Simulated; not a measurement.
The parent structure is BeTe in the zinc blende structure (space group F-43m, No. 216; a = 5.664 Å). Axes: x, y, z lie along the cube axes.

The change: tensile biaxial strain of 1.00 % in the plane normal to [001], as in epitaxy on a mismatched substrate; the out-of-plane cell vector and the atoms relax.

Method: DFT with PBE, PAW potentials and a 420 eV plane-wave cutoff, scalar-relativistic without spin-orbit coupling.

Question: Give the band edges at the high-symmetry points of the new zone, measured from its valence-band maximum.

Answer: 
```
point  valence edge (eV)  conduction edge (eV)
-----  -----------------  --------------------
Γ                   0.00                  3.55
X                  -2.54                  2.04
P                  -3.13                  5.35
N                  -1.07                  2.94
M                  -2.67                  1.92
S                  -2.30                  2.58
S₀                 -2.30                  2.58
R                  -3.12                  4.99
G                  -3.12                  4.99
```

The gap is 1.92 eV, indirect, Γ → M.

Spin-orbit coupling, missing from the scalar runs, can matter with Te. Stability against distortions was not tested. Labels are those of the standard path for the cell's own space group.
